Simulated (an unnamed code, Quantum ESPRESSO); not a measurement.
**MoS2 (P-6m2, 3 atoms in the cell) computed with different codes at matched settings**

Zone-centre phonon calculation for a single layer, repeated along c with vacuum between the layers. The mean ε∞ is that of the whole cell, vacuum included, so it depends on the cell height and is not a property of the layer or of bulk MoS2.

```yaml
crystal:
  lattice:
    - [3.14497, 0.00000, 0.00000]
    - [-1.57248, 2.72362, 0.00000]
    - [0.00000, 0.00000, 17.12138]
  atoms:
    - { symbol: Mo, position: [0.00000, 0.00000, 0.00000] }
    - { symbol: S, position: [0.33333, 0.66667, 0.08949] }
    - { symbol: S, position: [0.33333, 0.66667, 0.91051] }
```

Shared settings, as the unnamed code writes them: kpoints.mp_grid.grid = 6 6 1; scf.occupations.method = fixed. Potentials and cutoffs stand in the table.

```tsv
code	model	highest zone-centre frequency, without LO-TO term (cm⁻¹)	mean ε∞ at this mesh	cutoff
unnamed code	LDA (PW92), PAW files made with PBE	480	4.46	30.9 Ry
Quantum ESPRESSO	LDA (PW92), PseudoDojo standard norm-conserving (LDA) pseudopotentials	481	4.61	80 Ry
```

The spread over the programs that give each value: highest zone-centre frequency, without LO-TO term within 1.0 cm⁻¹; mean ε∞ at this mesh within 0.15 .

The starting cell comes from a database of computed structures (which also holds hypothetical and non-ambient phases and stackings), without a prior relaxation at this level. Its lattice was rescaled by a random factor within 2.5 % of one.

Keys are those of the unnamed code.
